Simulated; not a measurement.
La3In: element substitutions

Base system: La3In in the Cu3Au type structure (space group Pm-3m, No. 221).

```cif
data_InLa3
_chemical_formula_sum 'La3 In1'
_space_group_name_H-M_alt 'P 1'
_space_group_IT_number 1
_cell_length_a 4.96586
_cell_length_b 4.96586
_cell_length_c 4.96586
_cell_angle_alpha 90.000
_cell_angle_beta 90.000
_cell_angle_gamma 90.000
loop_
_space_group_symop_operation_xyz
  'x, y, z'
loop_
_atom_site_label
_atom_site_type_symbol
_atom_site_fract_x
_atom_site_fract_y
_atom_site_fract_z
_atom_site_occupancy
La1 La 0.50000 0.50000 0.00000 1
La2 La 0.00000 0.50000 0.50000 1
La3 La 0.50000 0.00000 0.50000 1
In1 In 0.00000 0.00000 0.00000 1
```

Each row replaces one element on all its sites; cell and atoms are relaxed.

Computed with plane-wave PAW DFT at the PBEsol level (unnamed code 420 eV), spin-orbit coupling left out.

```json
[
 {"case": "base", "density": "7.21 g/cm³", "shortest interatomic distance": "3.511 Å"},
 {"case": "La → Cs", "density": "[?]", "shortest interatomic distance": "4.416 Å"},
 {"case": "In → B", "density": "7.28 g/cm³", "shortest interatomic distance": "[?]"},
 {"case": "In → Be", "density": "[?]", "shortest interatomic distance": "3.381 Å"},
 {"case": "In → Ga", "density": "7.15 g/cm³", "shortest interatomic distance": "[?]"}
]
```

Question: Complete the table.

Answer: 
- La → Cs, density: 3.50 g/cm³
- In → B, shortest interatomic distance: 3.255 Å
- In → Be, density: 6.47 g/cm³
- In → Ga, shortest interatomic distance: 3.419 Å

No phonon test of stability was made. As relaxed here, Cs3In, La3B and La3Be are hypothetical phases, not in the database extracts checked. All final runs are without spin polarisation. An odd electron count without spin: La3Be.
